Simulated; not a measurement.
A structure of zinc blende HgS, (111) cell, strained to CdS (HgS held in this type, which need not be the stable form; held in plane at the lattice of CdS) off equilibrium:

```yaml
crystal:
  lattice:
    - [4.19080, 0.00000, 0.00000]
    - [-2.09540, 3.62934, 0.00000]
    - [0.00000, 0.00000, 10.47080]
  atoms:
    - { symbol: Hg, position: [0.00000, 0.00000, 0.00000] }
    - { symbol: S, position: [0.00000, 0.00000, 0.25000] }
    - { symbol: Hg, position: [0.33333, 0.66667, 0.33333] }
    - { symbol: S, position: [0.33333, 0.66667, 0.58333] }
    - { symbol: Hg, position: [0.66667, 0.33333, 0.66667] }
    - { symbol: S, position: [0.66667, 0.33333, 0.91667] }
```

The numbers are results of PBE (plane waves to 420 eV, PAW), not measurements. No spin–orbit coupling. Its k-point mesh 9×9×3, Fermi–Dirac width 0.01 eV.

What forces act on the atoms (eV/Å, in the order given), and what is the pressure?


```csv
atom,Fx,Fy,Fz
Hg1,0.000,0.000,0.080
S2,0.000,0.000,-0.080
Hg3,0.000,0.000,0.080
S4,0.000,0.000,-0.080
Hg5,0.000,0.000,0.080
S6,0.000,0.000,-0.080
```

Pressure: 0.71 GPa.
